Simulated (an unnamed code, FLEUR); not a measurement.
A FLEUR input for a self-consistent single point of CuSn3 (P6_3/mmc, 8 atoms in the cell) (DFT, PBEsol, all-electron FLAPW (FLEUR), scalar-relativistic valence):

Input of the input generator:

```
scf CuSn3
&input film=f /
6.6228798117 0.0000000437 0.0000000000
-3.3114399437 5.7355821413 0.0000000000
0.0000000000 0.0000000000 5.0048100000
1.8897261246
1.0 1.0 1.0

8
29 0.6666666667 0.3333333333 0.2500000000
29 0.3333333333 0.6666666667 0.7500000000
50 0.3446900000 0.1723450000 0.7500000000
50 0.6553100000 0.8276550000 0.2500000000
50 0.1723450000 0.3446900000 0.2500000000
50 0.8276550000 0.6553100000 0.7500000000
50 0.8276550000 0.1723450000 0.7500000000
50 0.1723450000 0.8276550000 0.2500000000

&comp jspins=1 /
&exco xctyp='PBEs' /
&kpt div1=3 div2=3 div3=4 gamma=t /
&end /
```

```xml
<?xml version="1.0" encoding="UTF-8" standalone="no"?>
<fleurInput fleurInputVersion="0.39">
   <comment>
      scf CuSn3                                                                                           
   </comment>
   <calculationSetup>
      <cutoffs Kmax="3.8" Gmax="13.3" GmaxXC="13.3" numbands="0"/>
      <scfLoop itmax="60" minDistance="0.00001" maxIterBroyd="40" imix="Anderson" alpha="0.05" precondParam="0.0" spinf="2.0"/>
      <coreElectrons ctail="T" frcor="F" kcrel="0" coretail_lmax="0"/>
      <xcFunctional name="PBEs" relativisticCorrections="F"/>
      <magnetism jspins="1"/>
      <soc l_soc="F" theta="0.0" phi="0.0" spav="F"/>
      <expertModes spex="0" secvar="F"/>
      <geometryOptimization l_f="T" forcealpha="1.0" forcemix="BFGS" epsdisp="0.00001" epsforce="0.00001"/>
      <ldaU l_linMix="F" mixParam="0.05" spinf="1.0"/>
   </calculationSetup>
   <cell>
      <bzIntegration valenceElectrons="106.0" mode="gauss" fermiSmearingEnergy="0.00367493">
         <kPointListSelection listName="default-1"/>
         <!-- k-points included here -->
         <xi:include xmlns:xi="http://www.w3.org/2001/XInclude" href="kpts.xml"> </xi:include>
      </bzIntegration>
      <!-- symmetry operations included here -->
      <xi:include xmlns:xi="http://www.w3.org/2001/XInclude" href="sym.xml"> </xi:include>
      <bulkLattice scale="1.0">
         <bravaisMatrix>
            <row-1>   12.5154290002554180     0.0000000825810316     0.0000000000000000</row-1>
            <row-2>   -6.2577145716538425    10.8386794122038186     0.0000000000000000</row-2>
            <row-3>    0.0000000000000000     0.0000000000000000     9.4577202056593261</row-3>
         </bravaisMatrix>
      </bulkLattice>
   </cell>
   <atomSpecies>
      <species name="Copper (Cu)" element="Cu" atomicNumber="29">
         <mtSphere radius="2.68" gridPoints="925" logIncrement="0.013"/>
         <atomicCutoffs lmax="10" lnonsphr="8"/>
         <electronConfig flipSpins="F">
            <coreConfig>(1s1/2) (2s1/2) (2p1/2) (2p3/2) (3s1/2) (3p1/2) (3p3/2)</coreConfig>
            <valenceConfig>(4s1/2) (3d3/2) (3d5/2)</valenceConfig>
            <stateOccupation state="(4s1/2)" spinUp="0.5" spinDown="0.5"/>
         </electronConfig>
         <energyParameters s="4" p="4" d="3" f="4"/>
         <lo type="HELO" l="2" n="4" eDeriv="0"/>
      </species>
      <species name="Tin (Sn)" element="Sn" atomicNumber="50">
         <mtSphere radius="2.68" gridPoints="925" logIncrement="0.014"/>
         <atomicCutoffs lmax="10" lnonsphr="8"/>
         <electronConfig flipSpins="F">
            <coreConfig>(1s1/2) (2s1/2) (2p1/2) (2p3/2) (3s1/2) (3p1/2) (3p3/2) (4s1/2) (3d3/2) (3d5/2) (4p1/2) (4p3/2)</coreConfig>
            <valenceConfig>(5s1/2) (4d3/2) (4d5/2) (5p1/2) (5p3/2)</valenceConfig>
            <stateOccupation state="(5p1/2)" spinUp="0.3333333333333" spinDown="0.3333333333333"/>
            <stateOccupation state="(5p3/2)" spinUp="0.6666666666667" spinDown="0.6666666666667"/>
         </electronConfig>
         <energyParameters s="5" p="5" d="5" f="4"/>
         <lo type="SCLO" l="2" n="4" eDeriv="0"/>
      </species>
   </atomSpecies>
   <atomGroups>
      <atomGroup species="Copper (Cu)">
         <relPos label="                   1">-1.000/3.000 1.000/3.000 1.000/4.000</relPos>
         <relPos label="                   2">1.000/3.000 -1.000/3.000 -1.000/4.000</relPos>
         <force calculate="T" relaxXYZ="TTT"/>
      </atomGroup>
      <atomGroup species="Tin (Sn)">
         <relPos label="                   3">.3446900000 .1723450000 -1.000/4.000</relPos>
         <relPos label="                   4">-.3446900000 -.1723450000 1.000/4.000</relPos>
         <relPos label="                   5">.1723450000 .3446900000 1.000/4.000</relPos>
         <relPos label="                   6">-.1723450000 -.3446900000 -1.000/4.000</relPos>
         <relPos label="                   7">-.1723450000 .1723450000 -1.000/4.000</relPos>
         <relPos label="                   8">.1723450000 -.1723450000 1.000/4.000</relPos>
         <force calculate="T" relaxXYZ="TTT"/>
      </atomGroup>
   </atomGroups>
   <output dos="F" band="F" slice="F">
      <checks vchk="F" cdinf="F"/>
      <bandDOS minEnergy="-.5*Htr" maxEnergy="0.5*Htr" sigma="0.015" storeEVData="T"/>
      <vacuumDOS vacdos="F" integ="F" star="F" nstars="0" locx1="0.0" locy1="0.0" locx2="0.0" locy2="0.0" nstm="0" tworkf="0.0"/>
      <unfoldingBand unfoldBand="F" supercellX="1" supercellY="1" supercellZ="1"/>
      <plotting iplot="0" polar="F">
         <plot TwoD="T" vec1="  1.0  0.0  0.0" vec2="  0.0  1.0  0.0" vec3="  0.0  0.0  1.0" zero="  0.0  0.0  0.0" file="plot"/>
      </plotting>
      <chargeDensitySlicing numkpt="0" minEigenval="0.0" maxEigenval="0.0" nnne="0" pallst="F"/>
      <specialOutput eonly="F"/>
      <magneticCircularDichroism mcd="F" energyLo="-10.0" energyUp="0.0"/>
   </output>
  <!-- We include the file relax.xml here to enable relaxations (see documentation) -->
  <xi:include xmlns:xi="http://www.w3.org/2001/XInclude" href="relax.xml"> <xi:fallback/> </xi:include>
</fleurInput>
```

Give the unnamed-code input for the same structure, mesh, smearing and functional.

This is the input that was run; spellings and numerical settings could be chosen otherwise.

Unnamed-code input:
```yaml
crystal:
  lattice:
    - [6.62288000, 0.00000000, 0.00000000]
    - [-3.31144000, 5.73558200, 0.00000000]
    - [0.00000000, 0.00000000, 5.00481000]
  atoms:
    - { symbol: Cu, position_ang: [3.31144331, 1.91185875, 1.25120250] }
    - { symbol: Cu, position_ang: [-0.00000331, 3.82372325, 3.75360750] }
    - { symbol: Sn, position_ang: [1.71213038, 0.98849888, 3.75360750] }
    - { symbol: Sn, position_ang: [1.59930962, 4.74708312, 1.25120250] }
    - { symbol: Sn, position_ang: [-0.00000000, 1.97699776, 1.25120250] }
    - { symbol: Sn, position_ang: [3.31144000, 3.75858424, 3.75360750] }
    - { symbol: Sn, position_ang: [4.91074962, 0.98849888, 3.75360750] }
    - { symbol: Sn, position_ang: [-1.59930962, 4.74708312, 1.25120250] }
basis:
  ecutwfc: 420.0
kpoints:
  mp_grid: { grid: [3, 3, 4] }
hamiltonian:
  xc: pbesol
  pseudopotentials: { paw: { folder: ./paw }, kind: paw }
scf:
  occupations: { method: gaussian, width: 0.1 }
output:
  forces: true
  eigenvalues: true
  stress: true
```

Basis, cutoffs, solver keys and any potentials are the target program's own. This input uses DFT, PBEsol, plane waves, PAW files made with PBE.

The starting cell comes from a database of computed structures (which also holds hypothetical and non-ambient phases and stackings), without a prior relaxation at this level.
